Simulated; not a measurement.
Consider CaSe in the rock salt structure (space group Fm-3m, No. 225; a = 5.869 Å). Axes: x, y, z lie along the cube axes.

Method: PBEsol (plane waves to 420 eV, PAW, no spin-orbit coupling).

One thing is altered: every lattice vector is stretched by 1.50 %; the atoms relax in the strained cell.

Question: Predict the stress tensor and what it implies for the stiffness.

Answer: Stress of the strained cell less that of the base (GPa, compression positive):
```
  -2.12    0.00    0.00
   0.00   -2.12    0.00
   0.00    0.00   -2.12
```

Then B = −ΔP/(ΔV/V₀) with ΔV/V₀ = 0.0457 gives secant stiffness values (nonlinear terms included at this strain): B ≈ 46 GPa.

As a check, the harmonic strain energy −½ V₀ Δσ:ε is 7.5 meV/atom; the computed energy rise is 8.0 meV/atom.

Whether these cells are dynamically stable was not tested.

The program is a quantum-chemistry and plane-wave code.
